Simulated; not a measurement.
Here is the system:

```
LiCl
1.0
    3.62365     0.00000     0.00000
    0.00000     3.62365     0.00000
    1.81183    -1.81183     2.58628
Li Cl
1 1
Direct
  0.00000   0.00000   0.00000
  0.50000   0.50000   0.00000
```

No spin polarisation.

Method: PBE (PAW, no spin-orbit coupling). k-mesh 11×11×11 (Γ-centred); smearing 0.05 eV (Fermi–Dirac).

### Question
Predict the gap character and valence-band top at Γ.

### Answer
The gap character is direct at Γ and the valence-band top at Γ (three highest levels, from the VBM) comes out as 0.00, -0.02, -0.02 eV.

The cells carry an imposed strain or load. Whether these cells are dynamically stable was not tested. The cell was made from LiCl in the rock salt structure (space group Fm-3m, No. 225) by this change: biaxial strain −0.50 %, plane normal [001], relaxed out of plane.
